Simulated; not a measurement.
Model: C(111) 1x1 surface, 12 top atoms, 3 bilayers, bottom bilayer H-capped and fixed, every top atom capped by H; cell 7.5 x 8.7 Å; about 5 Å thick over the host's atoms, 36 atoms held. All values below come from PBE-D3(BJ) (plane waves to 420 eV, PAW). k mesh 2 x 1 x 1. Some slab states were started with spin and the others were run without it. No spin-orbit coupling. Results hold for this slab, coverage and mesh. Energies are static: no zero-point or thermal part. Each state was relaxed from one prepared geometry.

One Br a cell is brought to C(111):H. Relaxed result near the molecule:

| atom | x (Å) | y (Å) | z (Å) |
|---|---|---|---|
| H(30) | 0.014 | 4.348 | 7.817 |
| H(31) | 1.256 | 6.503 | 7.817 |
| H(62) | 2.496 | 4.352 | 7.819 |
| Br(d0) | 1.037 | 4.706 | 9.987 |

Task: What is the adsorption energy against the free Br and the slab before, and how much of it is dispersion?

Result: -1.05 eV (negative: bound); the D3 term gives -0.21 eV of it, the free Br being spin-polarised. Its closest contacts to the rest of the cell: Br(d0)...H(30) 2.43 Å, Br(d0)...H(62) 2.64 Å, Br(d0)...H(31) 2.83 Å.
